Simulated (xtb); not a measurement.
xtb 6.7.1, GFN1-xTB: Hf(OiPr)2(SH)2 (CC(C)[O][Hf]([SH])([SH])[O]C(C)C), 27 atoms. The geometry is a generated start, not checked to be a minimum at this level.

```
Item                      Result
-----------------  -------------
run flags                 --grad
method                  GFN1-xTB
--acc                1 (default)
--etemp (K)        300 (default)
basis functions               94
valence electrons             68
```

```xyz
27

Hf     0.7543     0.4072     0.6640
O     -0.9615     1.0837     0.5297
C     -1.8966     0.4034     1.3139
C     -1.6052    -1.1104     1.2958
C     -3.3112     0.6783     0.7957
H     -1.8233     0.7716     2.3570
H     -1.6098    -1.4709     0.2637
H     -2.3703    -1.6462     1.8552
H     -0.6250    -1.3223     1.7468
H     -3.4909     1.7497     0.7766
H     -3.4123     0.2949    -0.2179
H     -4.0506     0.2048     1.4348
O      1.2046    -1.1932    -0.1588
C      1.3464    -1.0706    -1.5433
C      2.7843    -0.6749    -1.9028
C      0.3545    -0.0263    -2.0927
H      1.1238    -2.0525    -1.9961
H      3.0404     0.2738    -1.4235
H      2.8933    -0.5704    -2.9799
H      3.4747    -1.4381    -1.5509
H     -0.6551    -0.2424    -1.7304
H      0.6458     0.9816    -1.7612
H      0.3453    -0.0471    -3.1822
S      2.2558     2.2906     0.1768
H      1.8989     2.9807     1.2612
S      1.1869     0.2853     3.0794
H      2.5027     0.4595     2.9893
```

Charge 0 and multiplicity 1 are set for this test and not shown to be the ground state.

One run each on 1 thread. Values of broydamp tried: 0.02, 0.05, 0.1, 0.2, 0.4 (default), 0.6, 0.8, 1.

Task: Which value of broydamp needs the fewest SCC iterations, and what happens away from it?

Result: Fewest SCC iterations, within one of each other: 0.2 with 14, 0.4 (default) with 13. The count rises to 30 at 0.02. All converge to one solution.

```
broydamp       SCC iterations            end
-------------  --------------  -------------
0.02                       30  same solution
0.05                       18  same solution
0.1                        17  same solution
0.2                        14  same solution
0.4 (default)              13  same solution
0.6                        16  same solution
0.8                        16  same solution
1                          18  same solution
```
